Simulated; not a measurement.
Base system: BAs in the zinc blende structure (space group F-43m, No. 216; a = 4.7679 Å). Axes: x, y, z lie along the cube axes.

Now apply this change: the cell is stretched by 2.08 % along y with no lateral relaxation, atoms relaxed at fixed cell.

Levels (PAW): PBEsol (420 eV, no SOC); PBEsol+SOC (420 eV, spin-orbit coupling included).

The geometry is relaxed with PBEsol.

| Item | Value |
|---|---|
| PBEsol lowest conduction level above the VBM at special points | X 1.18 eV; M 1.44 eV; S 2.11 eV; S₀ 2.11 eV |
| PBEsol valence-band top at Γ | 0.00, 0.00, -0.20 eV |

With PBEsol+SOC at the same geometry, the lowest conduction level above the VBM at special points becomes X 1.12 eV; M 1.37 eV; S 2.04 eV; S₀ 2.04 eV (PBEsol: X 1.18 eV; M 1.44 eV; S 2.11 eV; S₀ 2.11 eV); the valence-band top at Γ (three highest Kramers pairs, from the VBM) goes from 0.00, 0.00, -0.20 eV to 0.00, -0.09, -0.33 eV; the hole mass amounts to 0.22 mₑ (at Γ).

Single points use the geometry relaxed with PBEsol. The spin-orbit shifts are approximate. The levels and masses belong to the bands next to the band gap. The cells carry an imposed strain or load. Effective masses come from finite differences of ±0.01 Å⁻¹. No phonon test of stability was made. k-point labels follow each cell's own Brillouin zone.
